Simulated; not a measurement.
Take VBiO4 (space group I4_1/a, No. 88; a = 5.166 Å, c = 11.779 Å) as the base.

(Cell as relaxed with PBE.)

Levels (PAW, earlier PAW set): PBE (420 eV, without spin-orbit coupling); r2SCAN (500 eV, no spin-orbit coupling).

Each level relaxes its own structure.

| base | PBE | r2SCAN |
|---|---|---|
| volume per atom | 13.10 Å³ | 12.70 Å³ |
| lattice parameter a | 5.166 Å | 5.121 Å |
| band gap | 2.26 eV | 2.48 eV |

Modification: cell and atoms relaxed at a pressure of 1.8 GPa.

| quantity | PBE | r2SCAN |
|---|---|---|
| smallest direct gap | 2.26 eV | 2.50 eV |
| band gap | 2.21 eV | 2.43 eV |
| lattice parameter a | 5.146 Å | 5.104 Å |

PBE's smallest direct gap lies 0.246 eV below r2SCAN's; PBE's band gap lies 0.22 eV below r2SCAN's; PBE's lattice parameter a lies 0.0428 Å above r2SCAN's (0.8 %). Neither level is exact; r2SCAN is the comparison here, not a measurement.

With Bi present, leaving out spin-orbit coupling can change the band edges. Load acts through the strain it causes; cell and atoms are relaxed under it. Stability against distortions was not tested. Seeded moments were not kept for the base. The final runs are not spin-polarised.
